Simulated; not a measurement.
Start of a relaxation of Ge/Ge0.875Sn0.125 zinc blende (001) superlattice on Ge (the alloy is one fixed pattern in a 16-atom cell, repeated, and so ordered):

```xyz
96
Lattice="8.1553 0.0000 0.0000 0.0000 8.1553 0.0000 0.0000 0.0000 35.0704" Properties=species:S:1:pos:R:3 pbc="T T T"
Ge     0.0000     0.0000     0.0000
Ge     0.0000     4.0777     0.0000
Ge     4.0777     0.0000     0.0000
Ge     4.0777     4.0777     0.0000
Ge     2.0388     0.0000     1.4377
Ge     2.0388     4.0777     1.4377
Ge     6.1165     0.0000     1.4377
Ge     6.1165     4.0777     1.4377
Ge     2.0388     2.0388     2.8753
Ge     2.0388     6.1165     2.8753
Ge     6.1165     2.0388     2.8753
Ge     6.1165     6.1165     2.8753
Ge     0.0000     2.0388     4.3130
Ge     0.0000     6.1165     4.3130
Ge     4.0777     2.0388     4.3130
Ge     4.0777     6.1165     4.3130
Ge     0.0000     0.0000     5.7506
Ge     0.0000     4.0777     5.7506
Ge     4.0777     0.0000     5.7506
Ge     4.0777     4.0777     5.7506
Ge     2.0388     0.0000     7.1883
Ge     2.0388     4.0777     7.1883
Ge     6.1165     0.0000     7.1883
Ge     6.1165     4.0777     7.1883
Ge     2.0388     2.0388     8.6260
Ge     2.0388     6.1165     8.6260
Ge     6.1165     2.0388     8.6260
Ge     6.1165     6.1165     8.6260
Ge     0.0000     2.0388    10.0636
Ge     0.0000     6.1165    10.0636
Ge     4.0777     2.0388    10.0636
Ge     4.0777     6.1165    10.0636
Ge     0.0000     0.0000    11.5013
Ge     0.0000     4.0777    11.5013
Ge     4.0777     0.0000    11.5013
Ge     4.0777     4.0777    11.5013
Ge     2.0388     0.0000    12.9390
Ge     2.0388     4.0777    12.9390
Ge     6.1165     0.0000    12.9390
Ge     6.1165     4.0777    12.9390
Ge     2.0388     2.0388    14.3766
Ge     2.0388     6.1165    14.3766
Ge     6.1165     2.0388    14.3766
Ge     6.1165     6.1165    14.3766
Ge     0.0000     2.0388    15.8143
Ge     0.0000     6.1165    15.8143
Ge     4.0777     2.0388    15.8143
Ge     4.0777     6.1165    15.8143
Ge     0.0000     0.0000    17.2520
Ge     0.0000     4.0777    17.2520
Ge     4.0777     0.0000    17.2520
Ge     4.0777     4.0777    17.2520
Ge     2.0388     0.0000    18.7368
Ge     2.0388     4.0777    18.7368
Ge     6.1165     0.0000    18.7368
Ge     6.1165     4.0777    18.7368
Sn     2.0388     2.0388    20.2217
Ge     2.0388     6.1165    20.2217
Ge     6.1165     2.0388    20.2217
Ge     6.1165     6.1165    20.2217
Ge     0.0000     2.0388    21.7066
Sn     0.0000     6.1165    21.7066
Ge     4.0777     2.0388    21.7066
Ge     4.0777     6.1165    21.7066
Ge     0.0000     0.0000    23.1914
Ge     0.0000     4.0777    23.1914
Ge     4.0777     0.0000    23.1914
Ge     4.0777     4.0777    23.1914
Ge     2.0388     0.0000    24.6763
Ge     2.0388     4.0777    24.6763
Ge     6.1165     0.0000    24.6763
Ge     6.1165     4.0777    24.6763
Sn     2.0388     2.0388    26.1611
Ge     2.0388     6.1165    26.1611
Ge     6.1165     2.0388    26.1611
Ge     6.1165     6.1165    26.1611
Ge     0.0000     2.0388    27.6460
Sn     0.0000     6.1165    27.6460
Ge     4.0777     2.0388    27.6460
Ge     4.0777     6.1165    27.6460
Ge     0.0000     0.0000    29.1309
Ge     0.0000     4.0777    29.1309
Ge     4.0777     0.0000    29.1309
Ge     4.0777     4.0777    29.1309
Ge     2.0388     0.0000    30.6157
Ge     2.0388     4.0777    30.6157
Ge     6.1165     0.0000    30.6157
Ge     6.1165     4.0777    30.6157
Sn     2.0388     2.0388    32.1006
Ge     2.0388     6.1165    32.1006
Ge     6.1165     2.0388    32.1006
Ge     6.1165     6.1165    32.1006
Ge     0.0000     2.0388    33.5855
Sn     0.0000     6.1165    33.5855
Ge     4.0777     2.0388    33.5855
Ge     4.0777     6.1165    33.5855
```

Level of theory: PBE (plane waves to 420 eV, PAW). No spin–orbit coupling. Its k-point mesh 4×4×1, Fermi–Dirac width 0.01 eV.

Held fixed: cell quantities a, b, angles; free forces relaxed under 0.025 eV/Å.

Question: What does it relax into, and how much energy is released?

Answer: The energy falls by 1.632 eV, and the end has space group P2_1/m.

```xyz
96
Lattice="8.1553 0.0000 0.0000 0.0000 8.1553 0.0000 0.0000 0.0000 35.1740" Properties=species:S:1:pos:R:3 pbc="T T T"
Ge    -0.0158     0.0682     0.0583
Ge    -0.0158     4.0095     0.0583
Ge     4.0930    -0.0245    -0.0122
Ge     4.0930     4.1021    -0.0122
Ge     2.0545     0.0182     1.4479
Ge     2.0545     4.0594     1.4479
Ge     6.0999    -0.0100     1.4783
Ge     6.0999     4.0877     1.4783
Ge     2.0625     2.0388     2.9104
Ge     2.0356     6.1165     2.8768
Ge     6.0921     2.0388     2.9080
Ge     6.1188     6.1165     2.9208
Ge    -0.0009     2.0388     4.3264
Ge     0.0091     6.1165     4.3416
Ge     4.0776     2.0388     4.3678
Ge     4.0676     6.1165     4.3383
Ge     0.0024     0.0031     5.7775
Ge     0.0024     4.0746     5.7775
Ge     4.0745    -0.0065     5.7904
Ge     4.0745     4.0842     5.7904
Ge     2.0358    -0.0006     7.2256
Ge     2.0358     4.0782     7.2256
Ge     6.1187    -0.0025     7.2223
Ge     6.1187     4.0802     7.2223
Ge     2.0388     2.0388     8.6628
Ge     2.0367     6.1165     8.6668
Ge     6.1166     2.0388     8.6621
Ge     6.1185     6.1165     8.6659
Ge     0.0021     2.0388    10.1018
Ge     0.0000     6.1165    10.1057
Ge     4.0756     2.0388    10.1028
Ge     4.0775     6.1165    10.1066
Ge     0.0031     0.0005    11.5429
Ge     0.0031     4.0771    11.5429
Ge     4.0754     0.0025    11.5463
Ge     4.0754     4.0751    11.5463
Ge     2.0364    -0.0031    12.9911
Ge     2.0364     4.0807    12.9911
Ge     6.1196     0.0065    12.9781
Ge     6.1196     4.0712    12.9781
Ge     2.0297     2.0388    14.4271
Ge     2.0397     6.1165    14.4424
Ge     6.1265     2.0388    14.4304
Ge     6.1165     6.1165    14.4007
Ge     0.0032     2.0388    15.8920
Ge    -0.0238     6.1165    15.8585
Ge     4.0753     2.0388    15.8480
Ge     4.1021     6.1165    15.8608
Ge    -0.0158    -0.0182    17.3208
Ge    -0.0158     4.0958    17.3208
Ge     4.0943     0.0101    17.2903
Ge     4.0943     4.0676    17.2903
Ge     2.0546    -0.0684    18.7096
Ge     2.0546     4.1461    18.7096
Ge     6.1010     0.0245    18.7805
Ge     6.1010     4.0532    18.7805
Sn     2.0217     2.0388    20.2833
Ge     2.1292     6.1165    20.2016
Ge     6.1250     2.0388    20.2943
Ge     6.0284     6.1165    20.1642
Ge    -0.0873     2.0388    21.8635
Sn    -0.0241     6.1165    21.7225
Ge     4.1588     2.0388    21.8006
Ge     4.1061     6.1165    21.7209
Ge    -0.0355     0.0441    23.3287
Ge    -0.0355     4.0336    23.3287
Ge     4.1134    -0.0068    23.2099
Ge     4.1134     4.0845    23.2099
Ge     2.0739    -0.0476    24.6544
Ge     2.0739     4.1252    24.6544
Ge     6.0796     0.0175    24.7623
Ge     6.0796     4.0601    24.7623
Sn     2.0487     2.0388    26.2592
Ge     2.1291     6.1165    26.1315
Ge     6.0996     2.0388    26.2651
Ge     6.0298     6.1165    26.1462
Ge    -0.0904     2.0388    27.8113
Sn    -0.0100     6.1165    27.6836
Ge     4.1644     2.0388    27.7963
Ge     4.0946     6.1165    27.6776
Ge    -0.0350     0.0476    29.2884
Ge    -0.0350     4.0301    29.2884
Ge     4.1146    -0.0174    29.1803
Ge     4.1146     4.0950    29.1803
Ge     2.0744    -0.0442    30.6137
Ge     2.0744     4.1219    30.6137
Ge     6.0808     0.0069    30.7328
Ge     6.0808     4.0708    30.7328
Sn     2.0631     2.0388    32.2198
Ge     2.1266     6.1165    32.0787
Ge     6.0881     2.0388    32.2215
Ge     6.0350     6.1165    32.1417
Ge    -0.0904     2.0388    33.7406
Sn     0.0171     6.1165    33.6581
Ge     4.1658     2.0388    33.7779
Ge     4.0691     6.1165    33.6479
```
